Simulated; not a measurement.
Step 1 of the relaxation of Rh vacancy + Rh vacancy in fcc Rh, charge 0: positions (Å) and forces (eV/Å). All values below come from PBE, PAW (plane waves to 420 eV). 6×6×6 shifted k-points, no spin polarisation. The relaxation began from host sites. No random moves were made, so the site's symmetry is held.

```
30
Lattice="7.6600 0.0000 0.0000 0.0000 7.6600 0.0000 0.0000 0.0000 7.6600" Properties=species:S:1:pos:R:3:forces:R:3 pbc="T T T"
Rh     1.9150     0.0000     1.9150   -0.0075    0.0064   -0.0064
Rh     1.9150     1.9150     0.0000   -0.0075   -0.0064    0.0064
Rh     0.0000     0.0000     3.8300    0.0000    0.0893   -0.0147
Rh     0.0000     1.9150     5.7450    0.0000   -0.0893    0.0147
Rh     1.9150     0.0000     5.7450   -0.1508   -0.0315    0.0959
Rh     1.9150     1.9150     3.8300   -0.1508    0.0315   -0.0959
Rh     0.0000     3.8300     0.0000    0.0000   -0.0147    0.0893
Rh     0.0000     5.7450     1.9150    0.0000    0.0147   -0.0893
Rh     1.9150     3.8300     1.9150   -0.1508   -0.0959    0.0315
Rh     1.9150     5.7450     0.0000   -0.1508    0.0959   -0.0315
Rh     0.0000     3.8300     3.8300    0.0000   -0.1619   -0.1619
Rh     0.0000     5.7450     5.7450    0.0000    0.1619    0.1619
Rh     1.9150     3.8300     5.7450   -0.0356    0.0190   -0.0190
Rh     1.9150     5.7450     3.8300   -0.0356   -0.0190    0.0190
Rh     3.8300     0.0000     0.0000    0.0000   -0.0167   -0.0167
Rh     3.8300     1.9150     1.9150    0.0000    0.0167    0.0167
Rh     5.7450     0.0000     1.9150    0.0075    0.0064   -0.0064
Rh     5.7450     1.9150     0.0000    0.0075   -0.0064    0.0064
Rh     3.8300     0.0000     3.8300    0.0000    0.0013   -0.0209
Rh     3.8300     1.9150     5.7450    0.0000   -0.0013    0.0209
Rh     5.7450     0.0000     5.7450    0.1508   -0.0315    0.0959
Rh     5.7450     1.9150     3.8300    0.1508    0.0315   -0.0959
Rh     3.8300     3.8300     0.0000    0.0000   -0.0209    0.0013
Rh     3.8300     5.7450     1.9150    0.0000    0.0209   -0.0013
Rh     5.7450     3.8300     1.9150    0.1508   -0.0959    0.0315
Rh     5.7450     5.7450     0.0000    0.1508    0.0959   -0.0315
Rh     3.8300     3.8300     3.8300    0.0000    0.0282    0.0282
Rh     3.8300     5.7450     5.7450    0.0000   -0.0282   -0.0282
Rh     5.7450     3.8300     5.7450    0.0356    0.0190   -0.0190
Rh     5.7450     5.7450     3.8300    0.0356   -0.0190    0.0190
```

The cell's energy here lies 0.020 eV above the relaxed end, reached after 3 steps.
